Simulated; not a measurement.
## AlN: stress against strain

AlN (wurtzite, P6_3mc, 10.211 Å³/atom at rest, c along z) under a strain ε along c (axis z), the other axes held. LDA in a plane-wave DFT program (PAW, default set), 420 eV, 12×12×7 Γ-centred mesh, Fermi-Dirac smearing 0.05 eV; ions are relaxed within the symmetry of each cell. Stress is positive for a compressed cell.

Here s stands for strain and y for stress zz.

| strain (%) | stress zz (GPa) |
|---|---|
| -3.00 | ? |
| -1.20 | 4.44 |
| -0.60 | 2.21 |
| 0.00 | -0.01 |
| 0.60 | -2.22 |
| 1.20 | -4.45 |

Taking a straight line for y over the 5 complete rows: Means: s 0, y -0.006. About the means, the sum of products is -13.326 and the sum of squares of s is 3.6000; the slope is their ratio. Least squares gives y = -0.006 - 3.7017·s. Residuals (row less fit): 0.004, -0.005, -0.004, 0.007, -0.002; standard error 0.006 (degrees of freedom: 3). The slope gives the elastic constant C33 = 370 ± 0.3 GPa.

What does the fit predict for y at s = -3.00, and how far is the calculated value from it?

y = -0.006 - 3.7017 × (-3.0) = 11.099 GPa. The calculation gives 10.83 GPa, 0.269 GPa below the prediction (1.8 % of the range of y in the table). The row lies outside the fitted rows, so this is an extrapolation. From the scatter of the fitted rows alone, a prediction at this place has a standard error of 0.012 GPa, so the miss is 22.4 times that.

One order more, fitted to all 11 runs of the series, follows each within 0.06 GPa, so the series is smooth. The miss is curvature that grows towards large compression and hardly shows in the rows near zero. Rows are the converged runs of the series near zero and its far end; series whose fitted rows scatter by over a few per cent of the range, as at a crossing or softening among them, aren't shown in this form. Most that stay on the fit to the last digits aren't either.
